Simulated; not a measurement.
Structures of equal composition on the (000-1) surface of wurtzite AlN (N plane on top): 2x2 Mg adatom at H3; 2x2 Mg adatom at T4. The slabs share one bottom face, and each structure is named by its start. These are constructed structures in small cells; real faces may alloy, dewet or reconstruct in larger ones, and not all known structures of the face are among them. Slabs of about 13 Å, Fermi-Dirac smearing of 0.025 eV. Bottom of the slabs: H caps. Relaxed from the named starts with such symmetry as they have, on meshes of like density; energies extrapolated to zero smearing; spin only where a row says so; no spin-orbit coupling, no U. Brackets mark spin-polarised runs, whose order is one that fits the cell. Where a second, spin-polarised start was run, the lower counts.

All values below come from r2SCAN, at the PBE geometry (plane waves to 500 eV, PAW).

**Question.** Order them by energy per 1x1 cell (lowest first) at the level r2SCAN, at the PBE geometry.

**Answer.** 2x2 Mg adatom at H3 (0.000 eV [spin, 1.0 μB a 2x2 cell], no gap on the mesh), 2x2 Mg adatom at T4 (0.276 eV [spin, 1.0 μB a 2x2 cell], no gap on the mesh)
